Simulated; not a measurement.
Given:

End structure of a constructed model of the (110) surface of bcc Fe, ferromagnetic, a pseudomorphic layer of Mn in the host's stacking (bottom of the slab: a bare face, its two planes held):

```
CELL_PARAMETERS angstrom
      2.45146     0.00000     0.00000
     -0.81715     2.31126     0.00000
      0.00000     0.00000    28.50000
ATOMIC_POSITIONS crystal
  Fe 0.50000 0.50000 0.28143
  Fe 0.00000 0.00000 0.35166
  Fe 0.50000 0.50000 0.42229
  Fe 0.00000 0.00000 0.49262
  Fe 0.50000 0.50000 0.56312
  Fe 0.00000 0.00000 0.63350
  Mn 0.50000 0.50000 0.70114
```

Set-up: 7 atoms, 12.5 Å thick at the start; mesh 16x16x1; 0.1 eV smearing; dipole correction on; 2 atoms held, the rest relaxed; symmetry of the start imposed; spin-polarised, started with all moments parallel, ending with about 14.6 μB a cell and Mn at about 1.1 μB, parallel to the Fe; this is not shown to be the lowest magnetic order (Mn antiparallel to the Fe would fit the same cell); no spin-orbit, no U. It is one candidate, not shown to be the stable structure of the face.

### Question
Give the work function of the top face at the level PBE.

### Answer
4.92 eV
